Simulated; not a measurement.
Start of a relaxation of fcc Pd (0 0 1) on zinc-blende ZnS (0 0 1) (film strained to the substrate, started from cuts of the bulks and a machine-learned relaxation; slabs S6Zn5 and Pd12, which can lie off the formulas), prepared with a machine-learned potential:

```
CELL_PARAMETERS angstrom
      3.84919     0.00000    -0.06775
      0.00000     3.84919    -0.10561
     -0.82656    -0.14109    27.48517
ATOMIC_POSITIONS crystal
  S  0.91069 0.41314 0.13502
  S  0.33527 0.89504 0.03717
  S  0.98565 0.45983 0.33249
  S  0.44975 0.93762 0.23365
  S  0.04691 0.49012 0.53152
  S  0.51643 0.98070 0.43150
  Zn 0.93065 0.92427 0.18371
  Zn 0.39447 0.40633 0.08375
  Zn 0.00093 0.97111 0.38226
  Zn 0.46914 0.44874 0.28271
  Zn 0.52956 0.49263 0.48273
  Pd 0.00102 0.51685 0.66913
  Pd 0.50124 0.01741 0.66894
  Pd 0.48737 0.50343 0.59822
  Pd 0.97554 0.00046 0.58135
  Pd 0.04837 0.55006 0.81934
  Pd 0.54784 0.04960 0.81930
  Pd 0.52375 0.53341 0.74382
  Pd 0.02437 0.03332 0.74456
  Pd 0.09820 0.57586 0.96969
  Pd 0.61514 0.08621 0.96956
  Pd 0.57446 0.56562 0.89460
  Pd 0.07402 0.06667 0.89438
```

Level of theory: PBE (plane waves to 420 eV, PAW). Spin–orbit coupling is left out; the runs are not spin-polarised. Its k-point mesh 8×8×1, Fermi–Dirac width 0.05 eV.

Held fixed: cell quantities a, b, gamma; free forces relaxed under 0.04 eV/Å.

Task: What does it relax into, and how much energy is released?

Result: The energy falls by 0.081 eV, and the end has space group P1.

```
CELL_PARAMETERS angstrom
      3.84951     0.00060    -0.04601
     -0.00003     3.84913    -0.10789
     -0.67383    -0.16112    27.34936
ATOMIC_POSITIONS crystal
  S  0.90650 0.39679 0.13543
  S  0.36884 0.87301 0.03624
  S  0.95721 0.44513 0.33472
  S  0.43176 0.92096 0.23509
  S  0.00673 0.49340 0.53510
  S  0.48292 0.96914 0.43442
  Zn 0.91844 0.90868 0.18472
  Zn 0.39496 0.38589 0.08480
  Zn 0.96954 0.95715 0.38396
  Zn 0.44448 0.43299 0.28432
  Zn 0.49126 0.48088 0.48328
  Pd 0.02511 0.52624 0.66635
  Pd 0.52617 0.02725 0.66906
  Pd 0.50800 0.50836 0.59563
  Pd 0.00257 0.00592 0.58613
  Pd 0.06494 0.56438 0.81764
  Pd 0.56533 0.06474 0.81699
  Pd 0.54465 0.54530 0.74240
  Pd 0.04541 0.04450 0.74264
  Pd 0.09965 0.59715 0.96792
  Pd 0.61555 0.10426 0.96821
  Pd 0.58595 0.58099 0.89204
  Pd 0.08482 0.08534 0.89230
```
